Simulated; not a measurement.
# MoS2: tensor shear ε_yz = +3.15 %

The reference is MoS$_{2}$ in the 3R-MoS2 type structure (space group R3m, No. 160; layered, stacked along the Cartesian z axis).

```xyz
3
Lattice="1.5877 0.9167 6.1953 -1.5877 0.9167 6.1953 0.0000 -1.8333 6.1953" Properties=species:S:1:pos:R:3 pbc="T T T"
Mo     0.0000     0.0000     0.0001
S      0.0000     0.0000    13.9450
S      0.0000     0.0000    10.8357
```

Cartesian axes are those of the cell as printed.

The change: a pure shear with ε_yz = ε_zy = 0.0315; the atoms relax in the strained cell.

Calculations: r2SCAN+rVV10/PAW, without spin-orbit coupling, earlier PAW set. Settings: 12×12×12 k-points, 0.05 eV Fermi–Dirac smearing.

The volume per atom hardly moves (18.03 Å³ against 18.02 Å³) and the space group goes from R3m (No. 160) to Cm (No. 8). The shortest interatomic distance decreases by 0.011 bohr, from 4.542 bohr to 4.531 bohr and the energy goes up by 4.3 meV/atom. The pressure (mean of the normal stresses, compression positive) goes from zero to 0.25 GPa and the band gap falls by 0.03 eV, from 1.02 eV to 0.99 eV. The gap character is indirect, A → C and the smallest direct gap falls by 0.025 eV, from 1.79 eV to 1.77 eV. The hole mass becomes 0.74 mₑ along x, 0.64 mₑ along y, 0.84 mₑ along z (at A) (base: 0.85 mₑ along k, 0.69 mₑ across (at T)) and the largest internal atomic displacement is 0.091 Å. The stress (xx, yy, zz, yz, xz, xy; compression positive) is (-0.12, 0.28, 0.60, -1.31, 0.00, 0.00) GPa.

Cost of the whole job for the changed cell (relaxation, final SCF and bands): around 14 core-minutes (rough).

Masses are band curvatures over ±0.01 Å⁻¹ around the edge. Along k means along the line from Γ to the band edge. Whether these cells are dynamically stable was not tested. Labels are those of the standard path for the cell's own space group.
